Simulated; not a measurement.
# MgS: energy against strain

MgS (rock salt, Fm-3m, 17.879 Å³/atom at rest, cube axes along x, y and z) under a strain ε along a cube axis (axis z), the other axes held. PBE in a plane-wave DFT program (PAW, default set), 420 eV, 11×11×11 Γ-centred mesh, Fermi-Dirac smearing 0.05 eV; ions are relaxed within the symmetry of each cell.

Here s stands for strain and y for E less E0.

| strain (%) | E less E0 (meV/atom) |
|---|---|
| -1.50 | 1.86 |
| -1.00 | 0.81 |
| -0.50 | 0.20 |
| 0.00 | 0.00 |
| 0.50 | 0.19 |
| 1.00 | 0.74 |
| 1.50 | 1.63 |
| 3.00 | ? |

Q: Using a parabola, estimate the missing y at s = 3.00 from the other rows, showing the fit.

A: Least squares gives y = 0.000 - 0.0600·s + 0.7752·s². Residuals (row less fit): 0.026, -0.025, -0.024, 0.000, 0.026, 0.025, -0.024; standard error 0.031 (degrees of freedom: 4). Twice the quadratic coefficient over the volume, 2 × 0.7752 meV × 10⁴ × 0.1602 / 17.879 Å³, is the elastic constant C11 = 139 ± 2 GPa. At the withheld row, y = 0.000 - 0.0600 × 3.0 + 0.7752 × 3.0² = 6.797 meV/atom. The calculation gives 6.16 meV/atom, 0.637 meV/atom below the prediction (10.3 % of the range of y in the table). The row lies outside the fitted rows, so this is an extrapolation. From the scatter of the fitted rows alone, a prediction at this place has a standard error of 0.117 meV/atom, so the miss is 5.4 times that.

One order more, fitted to all 13 runs of the series, follows each within 0.01, so the miss is the next term of a smooth law. Rows are the converged runs of the series near zero and its far end; series whose fitted rows scatter by over a few per cent of the range, as at a crossing or softening among them, aren't shown in this form. Most that stay on the fit to the last digits aren't either.
